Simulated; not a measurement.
HgS: strain along the normal

HgS (zinc blende, F-43m, 26.886 Å³/atom at rest) under an equal strain ε in the (001) plane with the normal axis free, as in a coherent film. PBE in a plane-wave DFT program (PAW, default set), 420 eV, 10×10×10 Γ-centred mesh, Fermi-Dirac smearing 0.05 eV; ions are relaxed within the symmetry of each cell.

Here s stands for strain and y for normal strain.

```csv
strain (%),normal strain (%)
-1.50,2.17
-1.00,1.45
-0.50,0.73
0.00,0.00
0.50,-0.73
1.00,-1.48
1.50,-2.22
3.00,?
```

The 7 complete rows are fitted with a straight line, y against s. Means: s 0, y -0.011. About the means, the sum of products is -10.245 and the sum of squares of s is 7.0000; the slope is their ratio. Least squares gives y = -0.011 - 1.4636·s. Residuals (row less fit): -0.014, -0.003, 0.009, 0.011, 0.013, -0.005, -0.014; standard error 0.013 (degrees of freedom: 5). The slope, -1.46 ± 0.00, is the elastic response of the normal axis, −2C12/C11 for this plane.

### Question
Estimate the missing y (s = 3.00); what did the run itself give?

### Answer
y = -0.011 - 1.4636 × 3.0 = -4.402%. The calculation gives -4.47%, 0.068% below the prediction (1.0 % of the range of y in the table once this row is filled in). The row lies outside the fitted rows, so this is an extrapolation. From the scatter of the fitted rows alone, a prediction at this place has a standard error of 0.020%, so the miss is 3.4 times that.

One order more, fitted to all 13 runs of the series, follows each within about 0.01, so the miss is the next term of a smooth law. This level leaves no gap over 0.05 eV at strain -1.50, -1.00, -0.50, 0.00, 0.50, 1.00, 1.50, 3.00, where the mesh may be coarse. HgS is here metacinnabar; cinnabar is the stable form. Rows are the converged runs of the series near zero and its far end; series whose fitted rows scatter by over a few per cent of the range, as at a crossing or softening among them, aren't shown in this form. Most that stay on the fit to the last digits aren't either.
